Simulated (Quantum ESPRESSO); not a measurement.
**Sensitivity of a calculation on SnSe (Pnma, 8 atoms in the cell) to its settings**

```
SnSe
1.0
   11.98586     0.00000     0.00000
    0.00000     4.29929     0.00000
    0.00000     0.00000     4.27887
Sn Se
4 4
Cartesian
  7.52005   1.07482   2.17906
  4.46581   3.22447   2.09981
 10.45874   3.22447   0.03962
  1.52712   1.07482   4.23925
  1.72560   3.22447   2.11920
 10.26026   1.07482   2.15967
  4.26733   1.07482   4.25863
  7.71853   3.22447   0.02024
```

Base run A: PBEsol, GBRV 1.5 ultrasoft (PBESOL) pseudopotentials run with Quantum ESPRESSO, self-consistent single point.

Its settings: ecutwfc = 40 Ry; ecutrho = 200 Ry; occupations = smearing; smearing = fd; degauss = 0.00147 Ry; potentials = {Sn: sn_pbesol_v1.4.uspp.F.UPF, Se: se_pbesol_v1.uspp.F.UPF}; K_POINTS = automatic 1 3 3 0 0 0; conv_thr = 1e-11 Ry; mixing_beta = 0.4.

The starting cell comes from a database of computed structures (which also holds hypothetical and non-ambient phases and stackings), without a prior relaxation at this level.

ΔF is the free energy per atom less that of run A. A dash stands where there is no value to compare (another energy zero or no entropy term, no result, no spin, no clean gap, or a mesh too coarse for one). Absolute energies have different zeros for different potentials, functionals, Hubbard and dispersion terms and are not compared across them.

Runs B, E sample the zone with one or two k-points, far too few for so small a cell.

```csv
run,change,ΔF (meV/atom),pressure (GPa),largest force (eV/Å),gap on the mesh (eV),k-points,valence electrons
A,base,0.00,-1.87,0.275,0.200,4,80
B,K_POINTS: automatic 1 3 3 0 0 0 → automatic 1 1 1 1 1 1,-2579.4,-19.50,1.412,–,1,80
C,nosym: default → true,0.00,-1.87,0.275,0.200,5,80
D,conv_thr: 1e-11 Ry → 7.3e-06 Ry,0.00,-0.42,0.306,0.199,4,80
E,"tstress: true → default; ecutwfc: 40 Ry → 90 Ry; ecutrho: 200 Ry → default; pseudopotentials: {Sn: sn_pbesol_v1.4.uspp.F.UPF, Se: se_pbesol_v1.uspp.F.UPF} → {Sn: Sn.upf, Se: Se.upf}; K_POINTS: automatic 1 3 3 0 0 0 → automatic 1 1 1 0 0 0; input_dft: default → pbe0; and 3 further keys [PBE0]",–,–,2.090,–,1,120
F,lattice scaled by 1.015; ecutwfc: 40 Ry → 24 Ry; ecutrho: 200 Ry → 120 Ry,824.0,-16.31,0.501,0.355,4,80
G,K_POINTS: automatic 1 3 3 0 0 0 → automatic 2 5 5 0 0 0,-40.0,-2.70,0.117,0.361,18,80
H,degauss: 0.00147 Ry → 0.0147 Ry,-14.5,-2.30,0.254,–,4,80
I,mixing_beta: 0.4 → 0.8,0.00,-1.87,0.275,0.200,4,80
J,diagonalization: default → cg,0.00,-1.87,0.275,0.200,4,80
K,"pseudopotentials: {Sn: sn_pbesol_v1.4.uspp.F.UPF, Se: se_pbesol_v1.uspp.F.UPF} → {Sn: sn_pbe_v1.4.uspp.F.UPF, Se: se_pbe_v1.uspp.F.UPF}; input_dft: default → vdw-df-ob86 [optB86b-vdW]",–,-0.29,0.313,0.283,4,80
```

Run E against A: The largest force goes from 0.275 to 2.090 eV/Å.

Run F against A: The free energy goes up by 824 meV/atom, the pressure goes from -1.87 to -16.31 GPa, the largest force goes from 0.275 to 0.501 eV/Å and the gap on the mesh goes from 0.200 to 0.355 eV.

Run H against A: The free energy falls by 14.5 meV/atom, the pressure goes from -1.87 to -2.30 GPa and the largest force goes from 0.275 to 0.254 eV/Å.
